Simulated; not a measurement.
Start of a relaxation of (BeTe)3/(ZnSe)13 zinc blende (110) superlattice on GaAs (the substrate's cell is 0.1 % off cubic on its mesh, so the two in-plane strains differ):

```yaml
crystal:
  lattice:
    - [4.06417, 0.00000, 0.00000]
    - [0.00000, 5.74176, 0.00000]
    - [0.00000, 0.00000, 32.27303]
  atoms:
    - { symbol: Be, position: [0.00000, 0.00000, 0.00000] }
    - { symbol: Te, position: [0.50000, 0.25000, 0.00000] }
    - { symbol: Be, position: [0.50000, 0.50000, 0.06129] }
    - { symbol: Te, position: [0.00000, 0.75000, 0.06129] }
    - { symbol: Be, position: [0.00000, 0.00000, 0.12258] }
    - { symbol: Te, position: [0.50000, 0.25000, 0.12258] }
    - { symbol: Zn, position: [0.50000, 0.50000, 0.18461] }
    - { symbol: Se, position: [0.00000, 0.75000, 0.18461] }
    - { symbol: Zn, position: [0.00000, 0.00000, 0.24739] }
    - { symbol: Se, position: [0.50000, 0.25000, 0.24739] }
    - { symbol: Zn, position: [0.50000, 0.50000, 0.31017] }
    - { symbol: Se, position: [0.00000, 0.75000, 0.31017] }
    - { symbol: Zn, position: [0.00000, 0.00000, 0.37295] }
    - { symbol: Se, position: [0.50000, 0.25000, 0.37295] }
    - { symbol: Zn, position: [0.50000, 0.50000, 0.43573] }
    - { symbol: Se, position: [0.00000, 0.75000, 0.43573] }
    - { symbol: Zn, position: [0.00000, 0.00000, 0.49851] }
    - { symbol: Se, position: [0.50000, 0.25000, 0.49851] }
    - { symbol: Zn, position: [0.50000, 0.50000, 0.56129] }
    - { symbol: Se, position: [0.00000, 0.75000, 0.56129] }
    - { symbol: Zn, position: [0.00000, 0.00000, 0.62407] }
    - { symbol: Se, position: [0.50000, 0.25000, 0.62407] }
    - { symbol: Zn, position: [0.50000, 0.50000, 0.68685] }
    - { symbol: Se, position: [0.00000, 0.75000, 0.68685] }
    - { symbol: Zn, position: [0.00000, 0.00000, 0.74963] }
    - { symbol: Se, position: [0.50000, 0.25000, 0.74963] }
    - { symbol: Zn, position: [0.50000, 0.50000, 0.81241] }
    - { symbol: Se, position: [0.00000, 0.75000, 0.81241] }
    - { symbol: Zn, position: [0.00000, 0.00000, 0.87519] }
    - { symbol: Se, position: [0.50000, 0.25000, 0.87519] }
    - { symbol: Zn, position: [0.50000, 0.50000, 0.93797] }
    - { symbol: Se, position: [0.00000, 0.75000, 0.93797] }
```

Computed with PBE (plane waves to 420 eV, PAW). Spin–orbit coupling is left out. Its k-point mesh 6×4×1, Fermi–Dirac width 0.01 eV.

Held fixed: cell quantities a, b, angles; free forces relaxed under 0.02 eV/Å.

Task: What does it relax into, and how much energy is released?

Result: The energy falls by 0.458 eV, and the end has space group Pmm2, which the start had and the run cannot lower.

```yaml
crystal:
  lattice:
    - [4.06417, 0.00000, 0.00000]
    - [0.00000, 5.74176, 0.00000]
    - [0.00000, 0.00000, 32.23673]
  atoms:
    - { symbol: Be, position: [0.00000, 0.96641, 0.99838] }
    - { symbol: Te, position: [0.50000, 0.21175, 0.00067] }
    - { symbol: Be, position: [0.50000, 0.46670, 0.06129] }
    - { symbol: Te, position: [0.00000, 0.71358, 0.06129] }
    - { symbol: Be, position: [0.00000, 0.96641, 0.12420] }
    - { symbol: Te, position: [0.50000, 0.21175, 0.12191] }
    - { symbol: Zn, position: [0.50000, 0.50519, 0.18530] }
    - { symbol: Se, position: [0.00000, 0.75753, 0.18309] }
    - { symbol: Zn, position: [0.00000, 0.00911, 0.24649] }
    - { symbol: Se, position: [0.50000, 0.25808, 0.24821] }
    - { symbol: Zn, position: [0.50000, 0.50931, 0.31077] }
    - { symbol: Se, position: [0.00000, 0.75875, 0.30972] }
    - { symbol: Zn, position: [0.00000, 0.00879, 0.37270] }
    - { symbol: Se, position: [0.50000, 0.25802, 0.37324] }
    - { symbol: Zn, position: [0.50000, 0.50879, 0.43592] }
    - { symbol: Se, position: [0.00000, 0.75826, 0.43562] }
    - { symbol: Zn, position: [0.00000, 0.00861, 0.49847] }
    - { symbol: Se, position: [0.50000, 0.25793, 0.49858] }
    - { symbol: Zn, position: [0.50000, 0.50862, 0.56129] }
    - { symbol: Se, position: [0.00000, 0.75804, 0.56129] }
    - { symbol: Zn, position: [0.00000, 0.00861, 0.62411] }
    - { symbol: Se, position: [0.50000, 0.25793, 0.62400] }
    - { symbol: Zn, position: [0.50000, 0.50879, 0.68666] }
    - { symbol: Se, position: [0.00000, 0.75826, 0.68696] }
    - { symbol: Zn, position: [0.00000, 0.00879, 0.74988] }
    - { symbol: Se, position: [0.50000, 0.25802, 0.74934] }
    - { symbol: Zn, position: [0.50000, 0.50931, 0.81181] }
    - { symbol: Se, position: [0.00000, 0.75875, 0.81286] }
    - { symbol: Zn, position: [0.00000, 0.00911, 0.87609] }
    - { symbol: Se, position: [0.50000, 0.25808, 0.87437] }
    - { symbol: Zn, position: [0.50000, 0.50519, 0.93728] }
    - { symbol: Se, position: [0.00000, 0.75753, 0.93949] }
```
